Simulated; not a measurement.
# Pressure series in Mo2N

The reference is Mo2N in the anti-anatase structure (space group I4_1/amd, No. 141; a = 4.255 Å, c = 7.926 Å).

Cell and atoms are relaxed at each pressure.

Calculations: Kohn–Sham DFT with the r2SCAN functional, run with PAW and 500 eV plane waves, spin-orbit coupling left out, earlier PAW set.

```csv
pressure (GPa),volume per atom (Å³/atom)
-2,12.035
-1,11.996
0,11.958
3,?
7,11.707
15,11.452
30,11.040
75,10.131
100,9.751
```

Q: Fit the third-order Birch–Murnaghan form P(V) = (3B₀/2)[(V₀/V)^(7/3) − (V₀/V)^(5/3)]·[1 + (3/4)(B₀′ − 4)((V₀/V)^(2/3) − 1)] (squares taken in P) to the rows shown and predict the withheld row.

A: Least squares on the printed values gives V₀ = 11.957 Å³/atom, B₀ = 318 GPa, B₀′ = 4.2; this predicts 11.847 Å³/atom, and the run gives 11.847 Å³/atom, in agreement.

Load acts through the strain it causes; cell and atoms are relaxed under it. Whether these cells are dynamically stable was not tested. No other phases were tried under pressure. The final runs are not spin-polarised.
